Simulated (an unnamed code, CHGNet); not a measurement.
For RhAgO2 (R-3m, No. 166; start mp-1018033), the machine-learned potential CHGNet 0.3.0 (trained on PBE and PBE+U data) gives:

lattice constant a: 3.146 Å
c axis length: 18.807 Å

Question: What does PBEsol in the unnamed code (PAW) give for the same quantities?

Answer: 
- lattice constant a: 3.054 Å (decreases by 2.9 %)
- lattice parameter c: 18.576 Å (shrinks by 1.2 %)

Changes are worked out from the printed values.

Unless a cell is named, each level is at its own relaxed cell (CHGNet 0.3.0 13.43, PBEsol 12.50 Å³/atom).

Caveats: the relaxation could not lower the start's symmetry, so the cell can be a saddle point above a distorted one (CHGNet 0.3.0, PBEsol). The unnamed code's density-functional and Hartree–Fock values are scalar-relativistic unless marked +SOC, with PAW data made under PBE.

A start named mp-… is a Materials Project structure, which can be a computed phase never made.

The unnamed code is an electronic-structure program.
